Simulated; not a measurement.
Here is the system:

```
CELL_PARAMETERS angstrom
      3.80580     0.00000     0.00000
     -1.90290     3.29592     0.00000
      0.00000     0.00000     6.23798
ATOMIC_POSITIONS crystal
  Zn 0.33333 0.66667 0.00014
  Zn 0.66667 0.33333 0.50014
  S  0.33333 0.66667 0.37486
  S  0.66667 0.33333 0.87486
```

Space group of this cell: P6_3mc, wurtzite. The cell is taken as given.

Method: r2SCAN (plane waves, PAW).

The current runs along the normal of the first two printed vectors; no spin-orbit coupling. Scaled by the factor s: all lengths (ions clamped). Meshes 12×12×6 and 12×12 across the current in all rows.

```tsv
s	mean pressure (GPa)	slowest mid-gap decay constant κ (1/Å)
0.98	5.5	?
1.00	0.1	0.176
1.02	-4.0	0.164
```

Take the slope of the slowest mid-gap decay constant κ against ln s from the two given rows, extrapolate to s = 0.98, and say what the run there gives.

Slope = (0.164 − 0.176) / ln 1.02 = -0.606 1/Å. The line gives 0.176 + (-0.606) × ln 0.98 = 0.188 1/Å. The run gives 0.187 1/Å, which is on the line within the rounding of the κ values.
